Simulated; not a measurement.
An input (plane-wave PAW DFT at the r2SCAN+rVV10 level (500 eV), spin-orbit coupling left out):

Input:
```yaml
crystal:
  lattice:
    - [3.753578377, 0, 0]
    - [1.8767891885, 3.2506942296, 0]
    - [0, 0, 43.9251308398]
  atoms:
    - { symbol: Se, position: [0.6666666667, 0.6666666667, 0.1707450805] }
    - { symbol: Ga, position: [0.3333333333, 0.3333333333, 0.1971171094] }
    - { symbol: Ga, position: [0.3333333333, 0.3333333333, 0.2524724489] }
    - { symbol: Se, position: [0.6666666667, 0.6666666667, 0.2788444778] }
    - { symbol: Se, position: [0.3333333333, 0.3333333333, 0.3542152277] }
    - { symbol: Ga, position: [0.6666666667, 0.6666666667, 0.3805872566] }
    - { symbol: Ga, position: [0.6666666667, 0.6666666667, 0.4359425961] }
    - { symbol: Se, position: [0.3333333333, 0.3333333333, 0.462314625] }
    - { symbol: Se, position: [0.6666666667, 0.6666666667, 0.537685375] }
    - { symbol: Ga, position: [0.3333333333, 0.3333333333, 0.5640574039] }
    - { symbol: Ga, position: [0.3333333333, 0.3333333333, 0.6194127434] }
    - { symbol: Se, position: [0.6666666667, 0.6666666667, 0.6457847723] }
    - { symbol: Se, position: [0.3333333333, 0.3333333333, 0.7211555222] }
    - { symbol: Ga, position: [0.6666666667, 0.6666666667, 0.7475275511] }
    - { symbol: Ga, position: [0.6666666667, 0.6666666667, 0.8028828906] }
    - { symbol: Se, position: [0.3333333333, 0.3333333333, 0.8292549195] }
basis: { ecutwfc: 500, ecutrho_ratio: 4, xc_grid: 4, fft_grid_basis: typed }
kpoints: { mp_grid: { grid: [10, 10, 1] } }
hamiltonian:
  xc: r2scan
  dispersion: rvv10
  pseudopotentials: { kind: paw }
scf: { occupations: { method: fermi_dirac, width: 0.05 } }
relax: { f_tol: 0.01, max_steps: 60, cell: { stress_tol: 0.02, fix: [c, alpha, beta] } }
output: { forces: true, stress: true }
checkpoint: { write: state.ck, write_every: 1000 }
```

**Question.** Which symmetry and how many k-points will the program report, and about how many plane waves at Γ?

**Answer.** Space group P-3m1 (ITA 164) with 12 operations, k-points 14 of 100, and 13529 plane waves at Γ.

Stability against distortions was not tested. The cell was made from GaSe in the beta-GaS type structure (space group P6_3/mmc, No. 194; layered, stacked along the Cartesian z axis) by this change: a free-standing slab of 4 layers (16 atoms, 4 a layer) is cut normal to the stacking axis, with 15 Å of vacuum and the in-plane cell relaxed.
